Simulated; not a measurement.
Reference: In$_{2}$O$_{3}$ (R-3c), PBEsol, rigid bands (plane waves, PAW, scalar-relativistic); axes and stresses refer to this cell.

```yaml
crystal:
  lattice:
    - [2.75633, 1.59137, 4.84496]
    - [-2.75633, 1.59137, 4.84496]
    - [0.00000, -3.18274, 4.84496]
  atoms:
    - { symbol: In, position: [0.64257, 0.64257, 0.64257] }
    - { symbol: In, position: [0.35743, 0.35743, 0.35743] }
    - { symbol: In, position: [0.85743, 0.85743, 0.85743] }
    - { symbol: In, position: [0.14257, 0.14257, 0.14257] }
    - { symbol: O, position: [0.04583, 0.75000, 0.45417] }
    - { symbol: O, position: [0.95417, 0.25000, 0.54583] }
    - { symbol: O, position: [0.45417, 0.04583, 0.75000] }
    - { symbol: O, position: [0.54583, 0.95417, 0.25000] }
    - { symbol: O, position: [0.75000, 0.45417, 0.04583] }
    - { symbol: O, position: [0.25000, 0.54583, 0.95417] }
```

* **band gap**: 1.11 eV
* **hole conductivity mass**: 3.1 mₑ
* **hole mass along z**: 2.5 mₑ

Question: Change: functional r2SCAN on the same cell. What happens to band gap, hole conductivity mass, hole mass along z?

Answer: band gap goes up to 1.79 eV; hole conductivity mass goes up to 3.4 mₑ; hole mass along z goes up to 2.6 mₑ.

Masses are for dilute carriers at 300 K, harmonic means over directions unless an axis is named. Spin-orbit coupling is left out; the valence band edge is mainly O 2p, where it is weak.

In2O3 (R-3c) is not the form stable at room temperature and pressure; it is a metastable, high-pressure, high- or low-temperature or hypothetical form.
